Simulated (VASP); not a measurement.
# NbC: energy against strain

NbC (rock salt, Fm-3m, 11.001 Å³/atom and stress up to 0.13 GPa in the relaxed cell, cube axes along x, y and z) under an equal strain ε along x and y, with z held. PBEsol in VASP (plane waves, PAW), 600 eV, 18×18×18 Γ-centred mesh, Methfessel-Paxton smearing 0.10 eV; ions are relaxed, or left where forces stay under 0.02 eV/Å, within the symmetry of each cell.

Here s stands for strain and y for E less E0.

| strain (%) | E less E0 (meV/atom) |
|---|---|
| -3.00 | ? |
| -1.50 | 13.66 |
| -1.00 | 5.99 |
| -0.50 | 1.49 |
| 0.00 | 0.00 |
| 0.50 | 1.35 |
| 1.00 | 5.38 |
| 1.50 | 11.92 |

**Question.** Fit y against s with a parabola, and predict the withheld value at s = -3.00.

**Answer.** Least squares gives y = 0.000 - 0.4700·s + 5.6848·s². Residuals (row less fit): 0.164, -0.165, -0.166, 0.000, 0.164, 0.165, -0.166; standard error 0.202 (degrees of freedom: 4). Twice the quadratic coefficient over the volume, 2 × 5.6848 meV × 10⁴ × 0.1602 / 11.001 Å³, is the elastic constants 2(C11 + C12) = about 1700 GPa. At the withheld row, y = 0.000 - 0.4700 × (-3.0) + 5.6848 × (-3.0)² = 52.573 meV/atom. The calculation gives 57.47 meV/atom, 4.897 meV/atom above the prediction (8.5 % of the range of y in the table). The row lies outside the fitted rows, so this is an extrapolation. From the scatter of the fitted rows alone, a prediction at this place has a standard error of 0.773 meV/atom, so the miss is 6.3 times that.

A polynomial of degree 3 through the 12 other runs of the series gives 57.25 there, so most of the miss is curvature that the fit leaves out. In a metal these values are sensitive to mesh and smearing; energies are taken to zero smearing, stresses follow the free energy. The runs aren't spin-polarised. For NbC: vASP warned that the highest band is occupied, so more bands are needed. For NbC: the electron count is odd and the run is not spin-polarised, which forces a metal. Rows are the converged runs of the series near zero and its far end, less any whose ions stayed unrelaxed beside relaxed ones; series whose fitted rows scatter by over a few per cent of the range, as at a crossing or softening among them, aren't shown in this form. Most that stay on the fit to the last digits aren't either.
